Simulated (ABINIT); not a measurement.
Input and output of a self-consistent single point for NaFeN (P6_3mc, 6 atoms in the cell) (ABINIT).

Method: PBEsol, PAW (JTH v2.0 PBE PAW, files made for PBE) (plane waves; ABINIT).

```
NaFeN
1.0
    2.94851     0.00000     0.00000
   -1.47426     2.55349     0.00000
    0.00000     0.00000     9.57791
Na Fe N
2 2 2
Direct
  0.66667   0.33333   0.76069
  0.33333   0.66667   0.26069
  0.00000   0.00000   0.51817
  0.00000   0.00000   0.01817
  0.33333   0.66667   0.56578
  0.66667   0.33333   0.06578
```

Reference input (self-consistent single point, DFT, LDA (PW92), plane waves, PAW (JTH v2.0 LDA PAW)): pseudos = [Na.LDA_PW-JTH.xml, Fe.LDA_PW-JTH.xml, N.LDA_PW-JTH.xml]; ecut = 30 Ha; pawecutdg = 60 Ha; ixc = 7; occopt = 7; tsmear = 0.05 eV; ngkpt = 5 5 2; nshiftk = 1; shiftk = 0 0 0; potentials = JTH v2.0 LDA PAW; nband = 39; kptopt = 1. This run's input differs from it in these lines:

```diff
@@ -1,4 +1,4 @@
-# NaFeN, JTH v2.0 LDA PAW
+# NaFeN, JTH v2.0 PBE PAW
 pp_dirpath "./"
-pseudos "Na.LDA_PW-JTH.xml, Fe.LDA_PW-JTH.xml, N.LDA_PW-JTH.xml"
+pseudos "Na.GGA_PBE-JTH.xml, Fe.GGA_PBE-JTH.xml, N.GGA_PBE-JTH.xml"
 acell 5.5718839047 5.5718839047 18.0996286360
@@ -21,3 +21,3 @@
 pawecutdg 60
-ixc 7
+ixc -116133
 occopt 7
@@ -26,3 +26,3 @@
 kptopt 1
-ngkpt 5 5 2
+ngkpt 7 7 2
 nshiftk 1
```

Its files differ too (potentials: JTH v2.0 LDA PAW → JTH v2.0 PBE PAW).

Output (repeated stretches shortened):

```
--- !BeginCycle
solver: {iscf: 17, nstep: 60, nline: 4, wfoptalg: 10, }
tolerances: {tolvrs: 1.00E-11, }
...

     iter   Etot(hartree)      deltaE(h)  residm     nres2
 ETOT  1  -355.75081991814    -3.558E+02 1.801E+01 6.431E+01
 ETOT  2  -364.81407673400    -9.063E+00 2.584E-01 5.079E+01
 ETOT  3  -364.75609418021     5.798E-02 3.963E-02 3.691E+01
 ETOT  4  -364.76720000586    -1.111E-02 3.714E-02 3.887E+01
 ETOT  5  -364.72170532998     4.549E-02 1.386E-02 2.882E+00
   [... 11 lines left out ...]
 ETOT 17  -364.71841381550     9.720E-12 3.312E-04 1.506E-09
 ETOT 18  -364.71841381549     1.097E-11 1.495E-04 2.217E-10
 ETOT 19  -364.71841381549     4.547E-13 2.082E-04 7.318E-11
 ETOT 20  -364.71841381548     4.263E-12 9.117E-05 3.385E-12
 At SCF step   20       nres2   =  3.38E-12 < tolvrs=  1.00E-11 =>converged.

 Cartesian components of stress tensor (hartree/bohr^3)
  sigma(1 1)= -1.21746266E-04  sigma(3 2)=  0.00000000E+00
  sigma(2 2)= -1.21746267E-04  sigma(3 1)=  0.00000000E+00
  sigma(3 3)= -1.10126496E-04  sigma(2 1)=  1.85028669E-12

 ----iterations are completed or convergence reached----

 reduced coordinates (array xred) for    6 atoms
       0.666666666667      0.333333333333      0.760690000000
       0.333333333333      0.666666666667      0.260690000000
      -0.000000000000      0.000000000000      0.518170000000
      -0.000000000000      0.000000000000      0.018170000000
       0.333333333333      0.666666666667      0.565780000000
       0.666666666667      0.333333333333      0.065780000000
 cartesian forces (eV/Angstrom) at end:
   [... lines left out ...]
 Fermi (or HOMO) energy (eV) =   5.21929   Average Vxc (eV)= -10.60739
   [... lines left out ...]
'-kT*entropy'       : -2.19917800146210E-17
total_energy        : -3.64718414102952E+02
total_energy_eV     : -9.92449276696585E+03
...

-Cartesian components of stress tensor (GPa)         [Pressure=  3.4679E+00 GPa]
- sigma(1 1)= -3.58189819E+00  sigma(3 2)=  0.00000000E+00
- sigma(2 2)= -3.58189822E+00  sigma(3 1)=  0.00000000E+00
- sigma(3 3)= -3.24003283E+00  sigma(2 1)=  5.44373047E-08

 Calculation completed.
```

The run converged in 20 iterations. It was done without spin polarisation, so iron could carry no magnetic moment; a magnetic state may lie lower, with other forces and another pressure. 

The starting cell comes from a database of computed structures (which also holds hypothetical and non-ambient phases and stackings), without a prior relaxation at this level. Its lattice was rescaled by a random factor within 2.5 % of one. The potentials were made for another functional than the one used. With a pressure of about 3 GPa the cell is away from its equilibrium volume at this level.

These are the values that this program gave, and no reference: the one-centre exchange-correlation terms come from a truncated expansion.

Cost on one core of a shared machine: roughly 4 min.
